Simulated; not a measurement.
Start of a relaxation of (Al,B)As alloy cell Al15As16B (zinc blende start), prepared with a machine-learned potential:

```yaml
crystal:
  lattice:
    - [-5.67595, 5.67595, 5.67595]
    - [5.67595, -5.67595, 5.67595]
    - [5.67595, 5.67595, -5.67595]
  atoms:
    - { symbol: Al, position: [0.00256, 0.24520, 0.75000] }
    - { symbol: Al, position: [0.00481, 0.50736, 0.50481] }
    - { symbol: Al, position: [0.00480, 0.75480, 0.25736] }
    - { symbol: B, position: [0.25000, 0.00000, 0.75000] }
    - { symbol: Al, position: [0.00256, 0.00000, 0.99519] }
    - { symbol: Al, position: [0.25000, 0.24520, 0.50256] }
    - { symbol: Al, position: [0.25000, 0.50000, 0.25000] }
    - { symbol: Al, position: [0.49520, 0.75256, 0.75000] }
    - { symbol: Al, position: [0.25000, 0.75256, 0.99520] }
    - { symbol: Al, position: [0.49519, 0.00000, 0.50256] }
    - { symbol: Al, position: [0.49744, 0.24744, 0.24264] }
    - { symbol: Al, position: [0.75000, 0.50000, 0.75000] }
    - { symbol: Al, position: [0.49744, 0.49264, 0.99744] }
    - { symbol: Al, position: [0.75736, 0.75480, 0.50480] }
    - { symbol: Al, position: [0.75000, 0.00000, 0.25000] }
    - { symbol: Al, position: [0.74264, 0.24744, 0.99744] }
    - { symbol: As, position: [0.25000, 0.50117, 0.99848] }
    - { symbol: As, position: [0.25000, 0.78081, 0.75000] }
    - { symbol: As, position: [0.25000, 0.00000, 0.53081] }
    - { symbol: As, position: [0.46919, 0.21919, 0.96919] }
    - { symbol: As, position: [0.25000, 0.24848, 0.25117] }
    - { symbol: As, position: [0.49848, 0.50117, 0.75000] }
    - { symbol: As, position: [0.50269, 0.75152, 0.50152] }
    - { symbol: As, position: [0.75117, 0.00000, 0.99848] }
    - { symbol: As, position: [0.49848, 0.00000, 0.25117] }
    - { symbol: As, position: [0.75117, 0.24848, 0.75000] }
    - { symbol: As, position: [0.74883, 0.49883, 0.49731] }
    - { symbol: As, position: [0.00152, 0.75152, 0.00269] }
    - { symbol: As, position: [0.74883, 0.74731, 0.24883] }
    - { symbol: As, position: [0.03081, 0.00000, 0.75000] }
    - { symbol: As, position: [0.00152, 0.25269, 0.50152] }
    - { symbol: As, position: [0.99731, 0.49883, 0.24883] }
```

Computed with PBE (plane waves to 420 eV, PAW). Scalar-relativistic, without spin–orbit coupling. Its k-point mesh 3×3×3, Fermi–Dirac width 0.01 eV.

Held fixed: nothing of the cell; free forces relaxed under 0.03 eV/Å.

What does it relax into, and how much energy is released?

The energy falls by 0.048 eV, and the end has space group I-43m, which the start had and the run cannot lower.

```yaml
crystal:
  lattice:
    - [-5.67123, 5.67123, 5.67123]
    - [5.67123, -5.67123, 5.67123]
    - [5.67123, 5.67123, -5.67123]
  atoms:
    - { symbol: Al, position: [0.00626, 0.24653, 0.75000] }
    - { symbol: Al, position: [0.00347, 0.50974, 0.50347] }
    - { symbol: Al, position: [0.00347, 0.75347, 0.25974] }
    - { symbol: B, position: [0.25000, 0.00000, 0.75000] }
    - { symbol: Al, position: [0.00626, 0.00000, 0.99653] }
    - { symbol: Al, position: [0.25000, 0.24653, 0.50626] }
    - { symbol: Al, position: [0.25000, 0.50000, 0.25000] }
    - { symbol: Al, position: [0.49653, 0.75626, 0.75000] }
    - { symbol: Al, position: [0.25000, 0.75626, 0.99653] }
    - { symbol: Al, position: [0.49653, 0.00000, 0.50626] }
    - { symbol: Al, position: [0.49374, 0.24374, 0.24026] }
    - { symbol: Al, position: [0.75000, 0.50000, 0.75000] }
    - { symbol: Al, position: [0.49374, 0.49026, 0.99374] }
    - { symbol: Al, position: [0.75974, 0.75347, 0.50347] }
    - { symbol: Al, position: [0.75000, 0.00000, 0.25000] }
    - { symbol: Al, position: [0.74026, 0.24374, 0.99374] }
    - { symbol: As, position: [0.25000, 0.50386, 0.99862] }
    - { symbol: As, position: [0.25000, 0.77928, 0.75000] }
    - { symbol: As, position: [0.25000, 0.00000, 0.52928] }
    - { symbol: As, position: [0.47072, 0.22072, 0.97072] }
    - { symbol: As, position: [0.25000, 0.24862, 0.25386] }
    - { symbol: As, position: [0.49862, 0.50386, 0.75000] }
    - { symbol: As, position: [0.50524, 0.75138, 0.50138] }
    - { symbol: As, position: [0.75386, 0.00000, 0.99862] }
    - { symbol: As, position: [0.49862, 0.00000, 0.25386] }
    - { symbol: As, position: [0.75386, 0.24862, 0.75000] }
    - { symbol: As, position: [0.74614, 0.49614, 0.49476] }
    - { symbol: As, position: [0.00138, 0.75138, 0.00524] }
    - { symbol: As, position: [0.74614, 0.74476, 0.24614] }
    - { symbol: As, position: [0.02928, 0.00000, 0.75000] }
    - { symbol: As, position: [0.00138, 0.25524, 0.50138] }
    - { symbol: As, position: [0.99476, 0.49614, 0.24614] }
```
